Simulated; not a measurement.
**fcc Au (1 1 1) on diamond (1 1 1) (film strained to the substrate, faces as cut)**

A periodic stack without vacuum, fcc Au (1 1 1) on diamond (1 1 1) (film strained to the substrate, faces as cut): substrate slab C56, film Au12, surface cells [[-2, 2], [-2, 0]] and [[-2, 1], [-1, -1]], film strained by -0.8 and -0.8 %, faces C/C and Au/Au as cut at the start (like faces can put a slab off its formula). In the relaxed structure the diamond faces are no longer bulk-like: the outermost carbon atoms of each have bonded to one another in separate four-membered rings.

The start was prepared with a machine-learned potential, and the result is one local minimum, with the in-plane cell held and forces under 0.04 eV/Å; the film can end far from its bulk form.

Calculation: PBE (plane waves to 420 eV, PAW). Scalar-relativistic, without spin–orbit coupling; the runs are not spin-polarised; PBE gaps are too small against experiment. Its k-point mesh 6×6×1, Fermi–Dirac width 0.05 eV.

interface area: 22.1 Å²
period: 25.56 Å
gaps between the outermost planes at the two interfaces: 2.08 and 1.27 Å
Au–C contacts across the interfaces within 1.22 times the sum of covalent radii: 6, mean 2.13 Å
hole barrier (PBE, at the middle of a substrate layer that carries a field): 0.74 eV
electron barrier (PBE, at the middle of a substrate layer that carries a field): 3.39 eV
slope of the mean potential energy in the substrate: -3.5 MV/cm × e

```xyz
68
Lattice="5.0448 0.0032 0.2497 2.5263 4.3738 -0.0088 4.1037 0.1298 25.8055" Properties=species:S:1:pos:R:3 pbc="T T T"
C      1.9802     1.6989     1.0975
C      4.5036    -0.3418     1.3048
C      2.9728     2.8523     1.3045
C      6.0146     2.8556     1.4486
C      1.9063     0.8044     2.6124
C      4.4275     0.5460     2.7848
C      3.1908     2.8549     2.7739
C      5.6552     2.8577     2.8929
C      6.9179     3.5718     3.4940
C      4.4039     3.6571     3.2089
C      5.6342     1.3980     3.3595
C      3.1671     1.3956     3.2386
C      6.8440     3.6387     4.9833
C      4.3251     3.6770     4.7960
C      5.5721     1.4460     4.9262
C      3.0736     1.4438     4.8044
C      4.2988     2.2089     5.3483
C      6.8193     2.1873     5.4932
C      3.0331     0.0189     5.3896
C      5.5561     0.0214     5.5122
C      4.2215     2.2530     6.9042
C      6.7427     2.2401     7.0390
C      2.9546     0.0637     6.9295
C      5.4820     0.0664     7.0505
C      6.7150     0.8080     7.6107
C      4.1943     0.8110     7.4748
C      7.9795     2.9938     7.5868
C      5.4570     2.9902     7.4693
C      6.6383     0.8558     9.1521
C      4.1177     0.8566     9.0224
C      7.9033     3.0411     9.1266
C      5.3800     3.0360     9.0178
C      6.6225     3.7827     9.5611
C      4.0888     3.7799     9.4384
C      5.3525     1.5944     9.5887
C      2.8311     1.6062     9.4492
C      6.5453     3.8272    11.1006
C      4.0134     3.8248    10.9766
C      5.2750     1.6403    11.1485
C      2.7546     1.6570    10.9940
C      3.9971     2.4017    11.5647
C      6.5051     2.4035    11.6877
C      5.2569     4.5729    11.4834
C      7.7748     4.5503    11.6959
C      3.9301     2.4536    13.1356
C      6.4165     2.4553    13.2579
C      5.1839     4.6307    12.9592
C      7.6948     4.5791    13.3101
C      6.4158     0.9956    13.7152
C      3.8876     0.9938    13.5908
C      7.6672     3.0754    13.8863
C      5.1479     3.2857    13.6951
C      6.7892     1.0098    15.1438
C      3.3744     1.0075    14.9758
C      7.5889     2.2314    15.4665
C      5.0697     4.1615    15.2511
Au     7.4942     2.6385    17.5723
Au     4.9801     3.8573    17.3759
Au     4.9780     1.0645    17.7076
Au     8.1039     1.1939    20.1012
Au     5.6653    -0.3132    20.1042
Au     5.6641     2.6951    19.9894
Au     9.7413     4.2172    22.5953
Au     7.2463     2.7758    22.5744
Au     4.6843     1.3274    22.3880
Au     8.6687     2.9444    25.7213
Au     6.2152     1.3571    24.8360
Au    11.2554     4.4764    24.9985
```
